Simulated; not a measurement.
## A computed series for HfC: response to strain

The reference is HfC in the rock salt structure (space group Fm-3m, No. 225; a = 4.651 Å; relaxed with 0.1 eV smearing). Axes: x, y, z lie along the cube axes.

Strains are applied to the cell and any free atomic positions relax; under biaxial strain the out-of-plane vector relaxes too.

Computed with PBE, no spin-orbit coupling.

Candidates:
(a) biaxial strain +1.67 %, plane normal [111], relaxed out of plane
(b) biaxial strain −1.25 %, plane normal [111], relaxed out of plane
(c) biaxial strain −2.50 %, plane normal [111], relaxed out of plane
(d) biaxial strain −2.08 %, plane normal [111], relaxed out of plane

Notes on the quantities. energy relative to the base: free energy F.

Problem. Order them by energy relative to the base, highest first.

Solution. (c) biaxial strain −2.50 %, plane normal [111], relaxed out of plane (+27 meV/atom), (d) biaxial strain −2.08 %, plane normal [111], relaxed out of plane (+18 meV/atom), (a) biaxial strain +1.67 %, plane normal [111], relaxed out of plane (+11 meV/atom), (b) biaxial strain −1.25 %, plane normal [111], relaxed out of plane (+6.6 meV/atom)

Whether these cells are dynamically stable was not tested. The final runs are not spin-polarised.
